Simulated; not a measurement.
Structure of liquid or glassy (it is in mid-quench) Ti20O38 (periodic cell): The frame is taken from the quench, at a set temperature of 1885 K (mean kinetic temperature of the ramp that ends there 2368 K), run with the CHGNet potential and a short-range wall. O atoms were pushed apart under 1.9 Å during the dynamics, to hinder bonds among them. The volume is set by the preparation, not predicted. It is a model cell: composition and starting density were chosen by hand, and all elements were melted together. Formal charges leave 4 electrons over. Levels lie close to the Fermi energy in this frame, and no moments were tried. The stretch lasted under a few ps.

```xyz
58
Lattice="9.2352 0.0000 0.0000 0.0000 9.2352 0.0000 0.0000 0.0000 9.2352" Properties=species:S:1:pos:R:3 pbc="T T T"
Ti     3.4669     3.3666     3.7097
Ti     8.8775     8.5015     3.8843
Ti     8.5642     5.6192     0.5990
Ti     7.5222     1.1017     1.0774
Ti     5.8776     7.1404     1.7819
Ti     0.5406     0.6786     6.5595
Ti     6.7926     9.0167     7.8594
Ti     2.8330     8.6879     3.2878
Ti     3.2225     2.9744     7.0672
Ti     0.8588     6.3533     6.2191
Ti     3.5428     5.2825     0.0814
Ti     3.8634     0.7955     5.5102
Ti     1.4866     5.4284     2.9186
Ti     4.3120     1.9267     0.1676
Ti     1.5886     0.3363     0.7874
Ti     3.8327     6.1126     4.8762
Ti     6.9573     1.3247     4.4214
Ti     9.1413     3.7997     7.7796
Ti     6.3657     5.8210     7.4786
Ti     7.1298     4.9833     4.4788
O      7.6251     4.5325     6.9167
O      3.1395     0.9345     1.1741
O      1.4395     0.7861     8.3024
O      1.8120     3.7733     7.9154
O      3.6621     8.4558     5.9938
O      6.9543     8.4123     1.1485
O      4.4293     6.6130     0.6989
O      0.0128     6.0162     7.9106
O      1.9199     5.4814     1.1221
O      3.9255     3.4637     0.9997
O      8.2150     0.3804     8.3737
O      6.4988     1.1297     2.7591
O      4.2012     2.8393     5.3949
O      5.5471     5.5823     5.1339
O      9.1452     8.2827     5.6794
O      2.1354     1.3188     6.0692
O      6.4311     7.6606     6.9128
O      4.7242     4.5352     7.8388
O      3.7120     5.1736     3.2115
O      2.0321     6.8695     4.1024
O      6.6668     5.9982     0.0897
O      2.4124     5.6100     6.1898
O      1.1726     8.5531     2.5993
O      7.4672     7.6382     3.4609
O      8.9692     5.4398     5.1230
O      4.5470     7.8445     3.1008
O      6.0576     0.7380     6.2313
O      0.0119     6.1773     2.3366
O      7.0587     3.1759     4.2903
O      6.4633     5.6445     2.7633
O      9.0578     2.2742     6.8920
O      9.0080     1.2301     4.5122
O      3.2963     1.0531     3.6759
O      9.0643     4.0766     0.4626
O      5.9792     1.5327     8.8791
O      0.2611     1.6013     1.1330
O      3.9298     1.4205     7.6966
O      1.5270     3.6311     3.6357
```

All values below come from PBE, scalar-relativistic without spin-orbit coupling (plane waves to 420 eV, PAW). Sampling: the zone centre alone; Fermi-Dirac width 0.1 eV; no spin polarisation. One k-point is coarse where levels lie close to the Fermi energy, as here: forces can move by some tenths of an eV/Å on a denser mesh.

Question: What static pressure (without the ions' kinetic part) does the frame have on this sampling and cutoff?

Answer: 0.72 GPa

Question: Which atoms bear the largest forces, and how large is the r.m.s. force component?

Answer: Ti7 (7.13 eV/Å along [-0.84, 0.54, -0.02]), O37 (5.68 eV/Å along [0.00, -0.99, -0.11]), Ti15 (5.31 eV/Å along [-0.94, 0.24, -0.24]), Ti3 (5.14 eV/Å along [0.00, 0.99, 0.16]), Ti8 (4.85 eV/Å along [0.41, -0.91, -0.10]), Ti17 (4.32 eV/Å along [0.48, 0.53, 0.70]), O31 (4.31 eV/Å along [0.98, 0.04, 0.17]), O55 (4.08 eV/Å along [0.78, -0.29, 0.55]). The r.m.s. component is 1.67 eV/Å.
